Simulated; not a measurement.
Start from PbTiO3 in the cubic perovskite structure (space group Pm-3m, No. 221; a = 3.9355 Å).

Structures relaxed with the program, r2SCAN, PAW, cutoff 500 eV, no spin-orbit coupling, earlier PAW set.

Base:

Simulated powder pattern, Cu Kα1, λ = 1.54056 Å (kinematic, ideal powder, no thermal factors, no anomalous dispersion; the 8 strongest lines at most, above 2 %, up to 2θ = 90°):

```tsv
2θ (°)	I/Imax (%)	hkl
22.57	40	(100)
32.14	100	(110)
39.63	29	(111)
46.09	30	(200)
51.91	21	(210)
57.30	40	(211)
67.23	18	(220)
76.48	18	(310)
```

Perturbation: Si replaces 50.0 % of the Pb, ordered in a cell of 10 atoms (starting symmetry P4/mmm) and fully relaxed.

Starting cell:

```yaml
crystal:
  lattice:
    - [-3.89070, 0.00000, 0.00000]
    - [0.00000, -3.89070, -3.89070]
    - [0.00000, -3.89070, 3.89070]
  atoms:
    - { symbol: Si, position: [0.00000, 0.00000, 0.00000] }
    - { symbol: Pb, position: [0.00000, 0.50000, 0.50000] }
    - { symbol: Ti, position: [0.50000, 0.50000, 0.00000] }
    - { symbol: Ti, position: [0.50000, 0.00000, 0.50000] }
    - { symbol: O, position: [0.00000, 0.50000, 0.00000] }
    - { symbol: O, position: [0.00000, 0.00000, 0.50000] }
    - { symbol: O, position: [0.50000, 0.75000, 0.75000] }
    - { symbol: O, position: [0.50000, 0.25000, 0.25000] }
    - { symbol: O, position: [0.50000, 0.75000, 0.25000] }
    - { symbol: O, position: [0.50000, 0.25000, 0.75000] }
```

### Question
How do the reflections move or split?

### Answer

Simulated powder pattern, Cu Kα1, λ = 1.54056 Å (kinematic, ideal powder, no thermal factors, no anomalous dispersion; the 8 strongest lines at most, above 2 %, up to 2θ = 90°):

| 2θ (°) | d (Å) | I/Imax (%) | hkl |
|---|---|---|---|
| 16.09 | 5.506 | 89 | (100) |
| 28.08 | 3.175 | 52 | (101) |
| 32.50 | 2.753 | 50 | (200) |
| 32.52 | 2.751 | 100 | (111) |
| 40.11 | 2.246 | 36 | (201) |
| 43.47 | 2.080 | 33 | (211) |
| 46.62 | 1.947 | 37 | (220) |
| 58.00 | 1.589 | 39 | (311) |

The indices refer to each structure's own conventional cell; one index is shown for lines that coincide. The space group is now P4/mmm (No. 123).

These are small ordered cells, not random alloys; other orderings at the same x differ. Stability against distortions was not tested. The final runs are not spin-polarised. Many cubic perovskites are stable only at high temperature; tilts and polar distortions were not tested. This is not the structure that PbTiO3 has at room temperature and ambient pressure.
